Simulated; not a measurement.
A computed series for Na2S: response to strain

The parent structure is Na₂S in the anti-fluorite structure (space group Fm-3m, No. 225).

```yaml
crystal:
  lattice:
    - [0.00000, 3.28397, 3.28397]
    - [3.28397, 0.00000, 3.28397]
    - [3.28397, 3.28397, 0.00000]
  atoms:
    - { symbol: Na, position: [0.25000, 0.25000, 0.25000] }
    - { symbol: Na, position: [0.75000, 0.75000, 0.75000] }
    - { symbol: S, position: [0.00000, 0.00000, 0.00000] }
```

Cartesian axes are those of the cell as printed.

Strains are applied to the cell and any free atomic positions relax.

Method: PBE/PAW, no spin-orbit coupling.

Notes on the quantities. energy relative to the base: free energy F; pressure: mean of the normal stresses, compression positive.

| case | shortest interatomic distance | band gap | energy relative to the base | pressure |
|---|---|---|---|---|
| base | 2.844 Å | 2.45 eV | 0 meV/atom | 0.0 kbar |
| tensor shear ε_xy = +1.71 % | 2.820 Å | 2.40 eV | +1.5 meV/atom | 0.2 kbar |
| tensor shear ε_xy = +1.43 % | 2.824 Å | 2.41 eV | +1.0 meV/atom | 0.2 kbar |
| tensor shear ε_xy = +1.14 % | 2.828 Å | 2.42 eV | +0.7 meV/atom | 0.1 kbar |
| tensor shear ε_xy = +0.29 % | 2.840 Å | 2.44 eV | 0.0 meV/atom | 0.0 kbar |
| tensor shear ε_xy = +0.57 % | 2.835 Å | 2.43 eV | +0.2 meV/atom | 0.0 kbar |
| tensor shear ε_xy = +2.00 % | 2.816 Å | 2.39 eV | +2.0 meV/atom | 0.3 kbar |
| tensor shear ε_xy = +0.86 % | 2.831 Å | 2.43 eV | +0.4 meV/atom | 0.1 kbar |

Stability against distortions was not tested.
